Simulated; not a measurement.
System: fluorite HgF₂. Method: r²SCAN-D4 (PAW).

Run with plane-wave cutoff 500 eV, 12×12×12 k mesh, gaussian smearing 0.02 eV, scalar-relativistic PAW data made under PBE.

Computed at the level's own relaxed cell.

Q: Estimate the equilibrium volume per atom, equilibrium lattice constant a and band gap that the calculation returns.

A: 
* **equilibrium volume per atom**: 14.13 Å³/atom
* **equilibrium lattice constant a**: 5.535 Å
* **band gap**: 1.50 eV (on the SCF k mesh)

Spin–orbit coupling is not included.

Computed values are for the static lattice.

Computing time: very roughly 25 core-seconds.
